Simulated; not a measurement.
# MgSe, response to strain

The parent structure is MgSe in the rock salt structure (space group Fm-3m, No. 225).

```
CELL_PARAMETERS angstrom
      0.00000     2.73608     2.73608
      2.73608     0.00000     2.73608
      2.73608     2.73608     0.00000
ATOMIC_POSITIONS crystal
  Se 0.00000 0.00000 0.00000
  Mg 0.50000 0.50000 0.50000
```

Cartesian axes are those of the cell as printed.

Strains are applied to the cell and any free atomic positions relax; under biaxial strain the out-of-plane vector relaxes too.

The values are results of plane-wave PAW DFT at the r2SCAN level (unnamed code 500 eV), scalar-relativistic without spin-orbit coupling, not measurements.

Candidates:
(a) biaxial strain +1.48 %, plane normal [001], relaxed out of plane
(b) biaxial strain +4.98 %, plane normal [001], relaxed out of plane
(c) isotropic strain −1.32 %
(d) uniaxial strain ε_zz = +0.85 %

For the base:

The band gap is 2.48 eV.

### Question
Order them by band gap, lowest first.

### Answer
(b) biaxial strain +4.98 %, plane normal [001], relaxed out of plane (2.09 eV), (a) biaxial strain +1.48 %, plane normal [001], relaxed out of plane (2.34 eV), (d) uniaxial strain ε_zz = +0.85 % (2.42 eV), (c) isotropic strain −1.32 % (2.55 eV)

No phonon test of stability was made.
